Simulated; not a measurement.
A periodic model of amorphous Si24O46F4: The frame is taken from the quench, at a set temperature of 300 K (mean kinetic temperature of the stretch 329 K), run with the CHGNet potential and a short-range wall. O and F atoms were pushed apart under 1.9 Å during the dynamics, to hinder bonds among them. The volume is set by the preparation, not predicted. It is a model cell: composition and starting density were chosen by hand, and all elements were melted together. The stretch lasted under a few ps.

```yaml
crystal:
  lattice:
    - [10.52069, 0.00000, 0.00000]
    - [0.00000, 10.52069, 0.00000]
    - [0.00000, 0.00000, 10.52069]
  atoms:
    - { symbol: Si, position: [0.26841, 0.39199, 0.80443] }
    - { symbol: Si, position: [0.22086, 0.02845, 0.39869] }
    - { symbol: Si, position: [0.20172, 0.41278, 0.53452] }
    - { symbol: Si, position: [0.79755, 0.58470, 0.49487] }
    - { symbol: Si, position: [0.42976, 0.16071, 0.86425] }
    - { symbol: Si, position: [0.32948, 0.64817, 0.51545] }
    - { symbol: Si, position: [0.59594, 0.34400, 0.95345] }
    - { symbol: Si, position: [0.64575, 0.94942, 0.28875] }
    - { symbol: Si, position: [0.60249, 0.26060, 0.66545] }
    - { symbol: Si, position: [0.54941, 0.46713, 0.43744] }
    - { symbol: Si, position: [0.97230, 0.35019, 0.43171] }
    - { symbol: Si, position: [0.05872, 0.55069, 0.92575] }
    - { symbol: Si, position: [0.11039, 0.81360, 0.23361] }
    - { symbol: Si, position: [0.98644, 0.81602, 0.84989] }
    - { symbol: Si, position: [0.39546, 0.66048, 0.78759] }
    - { symbol: Si, position: [0.78759, 0.11427, 0.48788] }
    - { symbol: Si, position: [0.69635, 0.65565, 0.75090] }
    - { symbol: Si, position: [0.21096, 0.28777, 0.29193] }
    - { symbol: Si, position: [0.79413, 0.52579, 0.01183] }
    - { symbol: Si, position: [0.45038, 0.87702, 0.37726] }
    - { symbol: Si, position: [0.41522, 0.44447, 0.16744] }
    - { symbol: Si, position: [0.83747, 0.79813, 0.09892] }
    - { symbol: Si, position: [0.85422, 0.84784, 0.59914] }
    - { symbol: Si, position: [0.22074, 0.78220, 0.98019] }
    - { symbol: O, position: [0.06406, 0.32510, 0.30385] }
    - { symbol: O, position: [0.72852, 0.80570, 0.69296] }
    - { symbol: O, position: [0.60491, 0.84921, 0.41182] }
    - { symbol: O, position: [0.74219, 0.58499, 0.88114] }
    - { symbol: O, position: [0.71372, 0.16813, 0.61586] }
    - { symbol: O, position: [0.21208, 0.84222, 0.12459] }
    - { symbol: O, position: [0.62215, 0.35144, 0.79620] }
    - { symbol: O, position: [0.15651, 0.64106, 0.00293] }
    - { symbol: O, position: [0.69668, 0.08080, 0.35732] }
    - { symbol: O, position: [0.27927, 0.34519, 0.42487] }
    - { symbol: O, position: [0.06388, 0.35564, 0.56858] }
    - { symbol: O, position: [0.73571, 0.89162, 0.16859] }
    - { symbol: O, position: [0.98850, 0.66003, 0.84084] }
    - { symbol: O, position: [0.19750, 0.56452, 0.49759] }
    - { symbol: O, position: [0.13121, 0.92148, 0.34607] }
    - { symbol: O, position: [0.96488, 0.81289, 0.18410] }
    - { symbol: O, position: [0.54382, 0.66928, 0.77083] }
    - { symbol: O, position: [0.73381, 0.38589, 0.02935] }
    - { symbol: O, position: [0.35948, 0.75102, 0.40384] }
    - { symbol: O, position: [0.48612, 0.16909, 0.71530] }
    - { symbol: O, position: [0.31125, 0.26025, 0.87837] }
    - { symbol: O, position: [0.75351, 0.55744, 0.63853] }
    - { symbol: O, position: [0.58415, 0.35612, 0.53986] }
    - { symbol: O, position: [0.54517, 0.19300, 0.96699] }
    - { symbol: O, position: [0.13072, 0.86704, 0.88752] }
    - { symbol: O, position: [0.35808, 0.51843, 0.82693] }
    - { symbol: O, position: [0.33329, 0.71175, 0.65594] }
    - { symbol: O, position: [0.86957, 0.85363, 0.95426] }
    - { symbol: O, position: [0.89882, 0.48418, 0.42845] }
    - { symbol: O, position: [0.96689, 0.86799, 0.70785] }
    - { symbol: O, position: [0.44292, 0.54652, 0.51297] }
    - { symbol: O, position: [0.49665, 0.43253, 0.03695] }
    - { symbol: O, position: [0.49900, 0.43428, 0.29357] }
    - { symbol: O, position: [0.28824, 0.35080, 0.17336] }
    - { symbol: O, position: [0.27862, 0.35775, 0.65819] }
    - { symbol: O, position: [0.35958, 0.98711, 0.45303] }
    - { symbol: O, position: [0.12791, 0.43712, 0.84109] }
    - { symbol: O, position: [0.49273, 0.95488, 0.23797] }
    - { symbol: O, position: [0.87963, 0.22880, 0.43973] }
    - { symbol: O, position: [0.23615, 0.13860, 0.29067] }
    - { symbol: O, position: [0.85943, 0.98295, 0.52516] }
    - { symbol: O, position: [0.35283, 0.75617, 0.90376] }
    - { symbol: O, position: [0.87160, 0.72104, 0.49349] }
    - { symbol: O, position: [0.78653, 0.65039, 0.10675] }
    - { symbol: O, position: [0.67710, 0.55529, 0.40006] }
    - { symbol: O, position: [0.95241, 0.48814, 0.01258] }
    - { symbol: F, position: [0.36985, 0.02866, 0.90399] }
    - { symbol: F, position: [0.37430, 0.58920, 0.14425] }
    - { symbol: F, position: [0.15216, 0.67794, 0.28073] }
    - { symbol: F, position: [0.14906, 0.10564, 0.51440] }
```

Level of theory: PBE, scalar-relativistic without spin-orbit coupling (plane waves to 420 eV, PAW). Sampling: the zone centre alone; Fermi-Dirac width 0.02 eV; no spin polarisation.

Q: What static pressure (without the ions' kinetic part) does the frame have on this sampling and cutoff?

A: -0.70 GPa

Q: List the forces that the calculation returns.

A: 
```csv
atom,Fx,Fy,Fz
Si1,0.78,0.06,0.60
Si2,0.27,2.78,1.63
Si3,0.64,-0.30,1.80
Si4,0.77,-0.73,-1.59
Si5,-0.08,0.12,-0.52
Si6,-0.35,-0.04,-0.18
Si7,1.07,-0.50,0.68
Si8,0.45,-0.71,-1.19
Si9,-0.96,1.35,0.05
Si10,0.81,0.62,-0.47
Si11,0.86,-0.15,1.18
Si12,0.80,0.08,-0.76
Si13,-0.30,0.25,0.41
Si14,0.22,-0.22,0.67
Si15,-0.65,0.91,1.06
Si16,-0.74,0.70,-0.95
Si17,-0.23,0.39,-1.02
Si18,1.85,0.97,1.08
Si19,2.84,0.47,0.04
Si20,-0.89,0.64,0.41
Si21,-0.96,0.47,-0.70
Si22,-0.07,0.34,0.16
Si23,-0.28,-2.01,0.87
Si24,0.25,-0.85,0.28
O25,-1.66,0.67,0.53
O26,0.94,-1.08,-0.08
O27,-0.65,0.69,-0.53
O28,-0.32,0.73,-1.09
O29,0.77,-0.90,-0.47
O30,1.28,0.78,-1.50
O31,0.15,0.26,0.21
O32,0.38,-0.44,0.35
O33,0.64,-0.20,0.65
O34,0.09,-1.18,-2.49
O35,-2.15,0.07,-2.70
O36,-1.29,0.91,1.56
O37,-0.36,0.25,-1.05
O38,0.49,0.65,0.77
O39,-1.21,-1.98,-0.81
O40,0.83,-0.08,0.46
O41,2.05,-0.14,-0.31
O42,-1.74,-0.71,-0.52
O43,0.68,0.69,-0.61
O44,-0.38,-0.44,0.63
O45,0.19,0.94,0.05
O46,-0.70,0.42,1.52
O47,-0.14,-0.91,0.27
O48,0.02,0.85,-0.20
O49,-1.28,0.03,0.09
O50,-0.20,-1.13,0.12
O51,-0.71,0.25,-0.29
O52,0.72,-0.57,-0.18
O53,0.08,0.02,0.27
O54,-0.62,0.11,-1.22
O55,0.52,-0.08,0.07
O56,0.55,-1.17,-0.98
O57,0.44,-0.65,0.71
O58,0.68,0.72,-0.34
O59,0.38,0.62,-0.78
O60,0.79,-0.95,-0.63
O61,-1.32,0.78,1.07
O62,0.39,-0.92,1.40
O63,-0.44,-0.77,0.14
O64,0.03,-1.04,-0.51
O65,-0.46,-0.32,-0.09
O66,0.06,0.28,0.26
O67,-0.17,2.39,1.09
O68,-0.18,-0.03,0.14
O69,-1.13,-0.09,0.83
O70,-2.06,-0.23,0.48
F71,0.40,-0.08,-0.34
F72,-0.26,-0.05,0.77
F73,-0.71,-0.40,0.49
F74,0.49,-1.19,-0.75
```
(forces in eV/Å)
